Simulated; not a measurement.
# AlN, response to strain

The reference is AlN in the zinc blende structure (space group F-43m, No. 216).

```
AlN
1.0
    0.00000     2.20159     2.20159
    2.20159     0.00000     2.20159
    2.20159     2.20159     0.00000
Al N
1 1
Direct
  0.00000   0.00000   0.00000
  0.25000   0.25000   0.25000
```

Cartesian axes are those of the cell as printed.

Strains are applied to the cell and any free atomic positions relax; under biaxial strain the out-of-plane vector relaxes too.

Computed with plane-wave PAW DFT at the PBE level (unnamed code 420 eV), no spin-orbit coupling.

Notes on the quantities. pressure: mean of the normal stresses, compression positive.

| case | out-of-plane strain | pressure | band gap |
|---|---|---|---|
| base | – | 0.00 GPa | 3.31 eV |
| biaxial strain −2.50 %, plane normal [111], relaxed out of plane | +0.88 % | 8.76 GPa | 3.21 eV |
| biaxial strain −2.08 %, plane normal [111], relaxed out of plane | +0.73 % | 7.18 GPa | 3.23 eV |
| biaxial strain −1.67 %, plane normal [111], relaxed out of plane | ? | ? | ? |
| biaxial strain −0.42 %, plane normal [111], relaxed out of plane | +0.15 % | 1.36 GPa | 3.30 eV |
| biaxial strain +0.42 %, plane normal [111], relaxed out of plane | -0.15 % | -1.31 GPa | 3.28 eV |
| biaxial strain +0.83 %, plane normal [111], relaxed out of plane | -0.29 % | -2.56 GPa | 3.24 eV |
| biaxial strain +1.25 %, plane normal [111], relaxed out of plane | -0.43 % | -3.80 GPa | 3.21 eV |
| biaxial strain +2.08 %, plane normal [111], relaxed out of plane | -0.70 % | -6.11 GPa | 3.14 eV |
| biaxial strain +2.50 %, plane normal [111], relaxed out of plane | -0.84 % | -7.22 GPa | 3.11 eV |

Question: Complete the table.

Answer: 
- biaxial strain −1.67 %, plane normal [111], relaxed out of plane, out-of-plane strain: +0.59 %
- biaxial strain −1.67 %, plane normal [111], relaxed out of plane, pressure: 5.67 GPa
- biaxial strain −1.67 %, plane normal [111], relaxed out of plane, band gap: 3.25 eV

Gaps are Kohn–Sham eigenvalue differences; semilocal functionals usually give less than the measured gap. No phonon test of stability was made. This is not the structure that AlN has at room temperature and ambient pressure.
